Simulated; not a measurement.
Base system: Ga2Au (space group Pnma, No. 62; a cell from a computed database, its experimental status unchecked).

```yaml
crystal:
  lattice:
    - [7.01726, 0.00000, 0.00000]
    - [0.00000, 3.66158, 0.00000]
    - [0.00000, 0.00000, 8.18171]
  atoms:
    - { symbol: Ga, position: [0.37098, 0.25000, 0.94092] }
    - { symbol: Ga, position: [0.62902, 0.75000, 0.05908] }
    - { symbol: Ga, position: [0.12902, 0.75000, 0.44092] }
    - { symbol: Ga, position: [0.87098, 0.25000, 0.55908] }
    - { symbol: Ga, position: [0.95064, 0.25000, 0.14678] }
    - { symbol: Ga, position: [0.04936, 0.75000, 0.85322] }
    - { symbol: Ga, position: [0.54936, 0.75000, 0.64678] }
    - { symbol: Ga, position: [0.45064, 0.25000, 0.35322] }
    - { symbol: Au, position: [0.74670, 0.25000, 0.85112] }
    - { symbol: Au, position: [0.25330, 0.75000, 0.14888] }
    - { symbol: Au, position: [0.75330, 0.75000, 0.35112] }
    - { symbol: Au, position: [0.24670, 0.25000, 0.64888] }
```

Cartesian axes are those of the cell as printed.

The values are results of plane-wave PAW DFT at the PBEsol level (unnamed code 420 eV), no SOC, not measurements.

Strains are applied to the cell and any free atomic positions relax; under biaxial strain the out-of-plane vector relaxes too.

One change was made to it. Results:

```tsv
quantity	base	after
pressure (mean of the normal stresses, compression positive)	0.0 GPa	0.2 GPa
volume per atom	17.52 Å³	17.46 Å³
band gap	zero	zero
```

Q: Name the change that was made.
A. biaxial strain −0.46 %, plane normal [001], relaxed out of plane
B. biaxial strain +3.46 %, plane normal [001], relaxed out of plane
C. uniaxial strain ε_xx = −2.71 %

A: A, biaxial strain −0.46 %, plane normal [001], relaxed out of plane. For comparison, the pressure in the other runs: biaxial strain +3.46 %, plane normal [001], relaxed out of plane gives -1.5 GPa; uniaxial strain ε_xx = −2.71 % gives 2.6 GPa.

Without a gap, meshes like the base's 6×10×5 leave anisotropic stresses uncertain by several tenths of a GPa, and small strain energies with them. Whether these cells are dynamically stable was not tested.
